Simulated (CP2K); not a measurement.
Short convergence ladders for Hf (P-3m1, 2 atoms in the cell)

```xyz
2
Lattice="3.2060 0.0000 0.0000 -1.6030 2.7764 0.0000 0.0000 0.0000 5.0752" Properties=species:S:1:pos:R:3 pbc="T T T"
Hf     0.0000     1.8510     1.3188
Hf     1.6030     0.9255     3.8064
```

Base method: PBE, GPW, TZVP-MOLOPT-SR-GTH basis, GTH-PBE potentials (GTH_POTENTIALS) in CP2K.

Base settings: CUTOFF = 500 Ry; REL_CUTOFF = 60 Ry; SMEAR/METHOD = FERMI_DIRAC; ELECTRONIC_TEMPERATURE = 1160.45 K; KPOINTS/SCHEME = MONKHORST-PACK 6 6 3; GAMMA_CENTERED = T; XC_FUNCTIONAL = PBE; Hf/BASIS_SET = TZVP-MOLOPT-SR-GTH-q12; Hf/POTENTIAL = GTH-PBE-q12; METHOD = GPW.

**The k-point mesh**

Moved along: GAMMA_CENTERED.

The second cell is the first with its lattice scaled by 0.98.

Only quantities that move along the ladder and can be compared are tabulated.

```csv
KPOINTS/SCHEME,free energy less the last step's (meV/atom),energy of the compressed cell less the first (meV/atom),pressure (GPa),largest difference of a force vector from the last step's (eV/Å)
MONKHORST-PACK 2 2 1,-448.39,9.38,-1.55,0.121
MONKHORST-PACK 3 3 2,-22.29,19.91,-0.94,0.065
MONKHORST-PACK 4 4 3,19.31,29.78,0.05,0.009
MONKHORST-PACK 6 6 3,17.85,30.38,0.23,0.014
MONKHORST-PACK 9 9 5,0.00,24.60,-0.38,0.000
```

Coarsest KPOINTS/SCHEME that holds the free energy within 5 meV/atom: not settled: the last two steps still differ by 18 meV/atom, over half the tolerance, so the ladder does not show it.

Coarsest KPOINTS/SCHEME that holds the pressure within 1 GPa: not settled: the last two steps still differ by 0.62 GPa, over half the tolerance, so the ladder does not show it.

Coarsest KPOINTS/SCHEME that holds the forces within 0.02 eV/Å: not settled: the last two steps still differ by 0.014 eV/Å, over half the tolerance, so the ladder does not show it.

**The k-point mesh at a smearing width of 0.02 eV**

In this ladder: ELECTRONIC_TEMPERATURE = 232.09 K. Moved along: GAMMA_CENTERED.

Only quantities that move along the ladder and can be compared are tabulated.

```tsv
KPOINTS/SCHEME	free energy less the last step's (meV/atom)	pressure (GPa)	largest difference of a force vector from the last step's (eV/Å)
MONKHORST-PACK 4 4 3	27.15	-0.06	0.001
MONKHORST-PACK 6 6 4	15.75	-0.08	0.062
MONKHORST-PACK 9 9 5	-1.65	-0.57	0.027
MONKHORST-PACK 13 13 7	0.00	-0.35	0.000
```

Coarsest KPOINTS/SCHEME that holds the pressure within 0.2 GPa: not settled: the last two steps still differ by 0.23 GPa, over half the tolerance, so the ladder does not show it.

Coarsest KPOINTS/SCHEME that holds the free energy within 5 meV/atom of the last step, with all finer ones: MONKHORST-PACK 9 9 5; the step before is off by 16 meV/atom.

Coarsest KPOINTS/SCHEME that holds the forces within 0.02 eV/Å: not settled: the last two steps still differ by 0.027 eV/Å, over half the tolerance, so the ladder does not show it.

Two neighbours can agree and both be off: MONKHORST-PACK 4 4 3 and MONKHORST-PACK 6 6 4 differ by 0.02 GPa in the pressure, yet lie about 0.27 GPa from the last step.

**The number of bands**

The mesh stays at the base's, so the ladder's end is converged at best in this setting alone.

Only quantities that move along the ladder and can be compared are tabulated.

```tsv
ADDED_MOS	free energy less the last step's (meV/atom)	pressure (GPa)
1	8.48	-0.14
3	0.00	0.23
6	0.00	0.23
32	0.00	0.23
```

Coarsest ADDED_MOS that holds the free energy within 5 meV/atom of the last step, with all finer ones: 3; the step before is off by 8.5 meV/atom.

Coarsest ADDED_MOS that holds the pressure within 0.05 GPa of the last step, with all finer ones: 3; the step before is off by 0.37 GPa.

On the base run: the starting cell has typed, rounded lattice constants, without a prior relaxation at this level. Its lattice was rescaled by up to half a per cent. One atom was moved a little off its site on purpose. Values carry the incompleteness of an atom-centred basis. Without a gap this mesh is coarse (it stands for a supercell whose shortest vector is 15 Å).
